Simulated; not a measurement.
**How far PBE and r2SCAN part for Ge, biaxial strain +0.76 %, plane normal [110], relaxed out of plane**

The reference is Ge in the diamond structure (space group Fd-3m, No. 227; a = 5.762 Å). Axes: x, y, z lie along the cube axes.

(Cell as relaxed with PBE.)

Levels (PAW, earlier PAW set): PBE (420 eV, scalar-relativistic without spin-orbit coupling); r2SCAN (500 eV, spin-orbit coupling left out).

Each level relaxes its own structure.

```tsv
base	PBE	r2SCAN
volume per atom	23.92 Å³	22.82 Å³
lattice parameter a	5.762 Å	5.673 Å
band gap	zero	0.37 eV
```

Now apply this change: biaxial strain +0.76 %, plane normal [110], relaxed out of plane (Cartesian); in-plane vectors clamped, the third vector and the atoms free.

| quantity | PBE | r2SCAN |
|---|---|---|
| band gap | zero | 0.18 eV |
| volume per atom | 24.20 Å³ | 23.11 Å³ |
| energy relative to the base (free energy F) | +1.2 meV/atom | +1.4 meV/atom |

They disagree on the band gap; PBE's volume per atom lies 1.095 Å³ above r2SCAN's (4.7 %). Neither level is exact; r2SCAN is the comparison here, not a measurement.

A biaxial case was relaxed in a doubled cell and then solved in the primitive one. No phonon test of stability was made. The zero or small gap of Ge and Ge under biaxial strain +0.76 %, plane normal [110], relaxed out of plane can change with the level of theory.
